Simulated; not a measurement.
Structure of amorphous Si₆₀O₃₀ (periodic cell):

```
CELL_PARAMETERS angstrom
     11.88655    -0.12789     0.43399
     -0.12789    11.81646    -0.21588
      0.43399    -0.21588    11.64512
ATOMIC_POSITIONS crystal
  Si 0.01046 0.56584 0.38724
  Si 0.98872 0.26181 0.33229
  Si 0.98459 0.76492 0.40030
  Si 0.85443 0.35048 0.22146
  Si 0.05832 0.17286 0.10829
  Si 0.89261 0.47055 0.70178
  Si 0.16826 0.28907 0.23946
  Si 0.37365 0.77739 0.64943
  Si 0.94627 0.32575 0.82365
  Si 0.18906 0.00481 0.29572
  Si 0.28484 0.97195 0.11002
  Si 0.25031 0.74123 0.02390
  Si 0.68627 0.26763 0.15698
  Si 0.49564 0.43563 0.59565
  Si 0.54347 0.04068 0.78304
  Si 0.99922 0.06355 0.28811
  Si 0.09809 0.61384 0.99698
  Si 0.23155 0.93018 0.61322
  Si 0.38360 0.39902 0.95248
  Si 0.74485 0.28786 0.84643
  Si 0.57083 0.77778 0.53819
  Si 0.62313 0.22342 0.63077
  Si 0.48640 0.13963 0.27849
  Si 0.70895 0.09469 0.87244
  Si 0.82417 0.48439 0.37614
  Si 0.71901 0.75969 0.66940
  Si 0.70567 0.41187 0.01205
  Si 0.40970 0.12680 0.97727
  Si 0.92938 0.29415 0.03135
  Si 0.50672 0.77904 0.23722
  Si 0.85095 0.93518 0.04686
  Si 0.18575 0.12630 0.55070
  Si 0.65922 0.94229 0.00085
  Si 0.45361 0.71852 0.81785
  Si 0.28260 0.17367 0.35771
  Si 0.73392 0.58798 0.77257
  Si 0.79863 0.12799 0.05468
  Si 0.97713 0.94193 0.66826
  Si 0.79303 0.00760 0.70012
  Si 0.77437 0.12862 0.53515
  Si 0.48462 0.01082 0.11352
  Si 0.65674 0.00885 0.42518
  Si 0.85729 0.92685 0.24662
  Si 0.65047 0.58679 0.12681
  Si 0.82618 0.58194 0.01572
  Si 0.85268 0.31345 0.47798
  Si 0.60250 0.85517 0.82094
  Si 0.15356 0.48884 0.23134
  Si 0.32835 0.67898 0.27514
  Si 0.54089 0.53196 0.77797
  Si 0.91389 0.76877 0.59425
  Si 0.17280 0.85006 0.42956
  Si 0.14292 0.08155 0.92897
  Si 0.25731 0.40952 0.71036
  Si 0.01629 0.59782 0.60030
  Si 0.11486 0.91433 0.79486
  Si 0.63576 0.56507 0.39182
  Si 0.99705 0.06872 0.50881
  Si 0.13021 0.24781 0.72554
  Si 0.17168 0.58602 0.71536
  O  0.73358 0.94616 0.31924
  O  0.31063 0.39217 0.83384
  O  0.17539 0.18446 0.83999
  O  0.41821 0.05672 0.85196
  O  0.12363 0.52240 0.09848
  O  0.53368 0.12028 0.67113
  O  0.87785 0.35777 0.61130
  O  0.35769 0.41275 0.60197
  O  0.42269 0.26191 0.96811
  O  0.50722 0.45810 0.89586
  O  0.77888 0.64035 0.89881
  O  0.53948 0.50915 0.48198
  O  0.55149 0.31137 0.56112
  O  0.66304 0.30693 0.73899
  O  0.28924 0.73612 0.15588
  O  0.12539 0.58899 0.85637
  O  0.27207 0.54959 0.27136
  O  0.61017 0.70388 0.41310
  O  0.61166 0.53646 0.25633
  O  0.35590 0.71140 0.92936
  O  0.26976 0.67550 0.66024
  O  0.22651 0.87820 0.02156
  O  0.26871 0.08511 0.01385
  O  0.91473 0.81119 0.29335
  O  0.26504 0.74923 0.38642
  O  0.95985 0.62834 0.01743
  O  0.55507 0.08277 0.37855
  O  0.58812 0.91116 0.50170
  O  0.57732 0.70626 0.12922
  O  0.56358 0.25278 0.23636
```

These are PBE, scalar-relativistic without spin-orbit coupling (plane waves to 420 eV, PAW) values and carry that method's errors. Neutral PBE cell, which sets geometry, pressure and energy: sampling: a 2×2×2 Γ-centred mesh; Fermi-Dirac width 0.02 eV; no spin polarisation. The cell holds more silicon than SiO₂, and the valence electrons that oxygen doesn't take up sit mostly in Si-Si bonds. The level spacing at the Fermi energy may part defect states and needn't be the band gap.

The cell was made by melting and quenching with the CHGNet potential and then relaxed with DFT. O atoms were pushed apart under 1.9 Å during the dynamics, to hinder bonds among them. The hot cell started wider than the set density and was brought back towards it in steps. It is the lowest in DFT energy of 2 quenches. It is a model cell: composition and starting density were chosen by hand, and all elements were melted together. No dispersion term was used. Its density started from a set value of 2.20 and ended at 2.20 g/cm³. The quench (nominally 590 K/ps over its main leg) was far faster than any real one, so the model tends to hold more defects than a real film. A cell of this size samples the disorder only roughly. The volume was held where the preparation left it and the shape relaxed. Cycles of charging lowered its energy after that relaxation.

Task: Give the pressure, the energy against reference phases and the spacing of the highest filled and lowest empty levels.

Result: 
The pressure on a 2×2×2 Γ-centred mesh comes out as -1.38 GPa and the largest force and stress component on that mesh (the relaxation ran on the zone centre alone) is 0.20 eV/Å and 2.3 GPa. The energy relative to alpha cristobalite + silicon (lowest mix at this level among the phases computed, not always the ambient ones) comes out as 0.435 eV/atom. The level spacing at the Fermi energy on a 2×2×2 Γ-centred mesh (PBE) comes out as within the smearing (under twice its width).

Task: At PBE and the zone centre, how localised are the states just below and above the Fermi level (participation number: the atoms over which a state spreads)?

Result: The highest filled state is spread over 5.3 atoms' worth, largest on Si19, with weights by element (charge in smoothed Voronoi cells) Si 0.74, O 0.26. The lowest empty state is spread over 21.9 atoms' worth, largest on Si56, with weights by element (charge in smoothed Voronoi cells) Si 0.88, O 0.12.

At PBE the levels at the filled edge of the gap are localised (band-tail or defect states). On the 2×2×2 mesh, levels at the Fermi energy are partly filled.

Bonds are counted up to Si-Si 2.60 Å, Si-O 1.98 Å, O-O 1.58 Å. Two cations that share two anions don't count as bonded, nor two that share one unless they lie closer than Si-Si 2.38 Å.

Ahead of the cycles of charging, a PBE run started with 1 μB on atoms that lack a bond or may hold spare charge lost its moments; other starts weren't tried.
